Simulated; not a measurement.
BaTiHO₂ (model structure, from the SrVHO2 type, P4/mmm, No. 123), treated with r²SCAN (plane waves, PAW).

Run with plane-wave cutoff 560 eV, 14×14×14 k mesh, Fermi–Dirac smearing 0.05 eV, spin-polarised with parallel moments, scalar-relativistic PAW data made under PBE.

Cell (relaxed with PBEsol):

```yaml
crystal:
  lattice:
    - [3.99425, 0.00000, 0.00000]
    - [0.00000, 3.99425, 0.00000]
    - [0.00000, 0.00000, 3.91305]
  atoms:
    - { symbol: Ba, position: [0.50000, 0.50000, 0.50000] }
    - { symbol: Ti, position: [0.00000, 0.00000, 0.00000], spin: 1.0 }
    - { symbol: O, position: [0.50000, 0.00000, 0.00000] }
    - { symbol: O, position: [0.00000, 0.50000, 0.00000] }
    - { symbol: H, position: [0.00000, 0.00000, 0.50000] }
```

### Question
Predict the magnetic moment (largest site, within a sphere).

### Answer

- magnetic moment (largest site, within a sphere): 0.59 μB

Note: the magnetic order was assumed, not searched for or taken from measurement; the cell keeps the symmetry of its start, so it can be a saddle point; cell and atoms aren't relaxed at this level (pressure 4.7 GPa); functionals without U or exact exchange can leave correlated insulators metallic, so the missing gap need not be real.

Spins in the cell block are starting values.

Moments are spin moments.

Spin–orbit coupling is not included.

Computing time: very roughly 4 core-minutes.

A model structure was made by putting elements into a prototype or built by hand; it is no filed structure, need not be a known phase, and can be a saddle point held by its symmetry.

The program is a first-principles code.
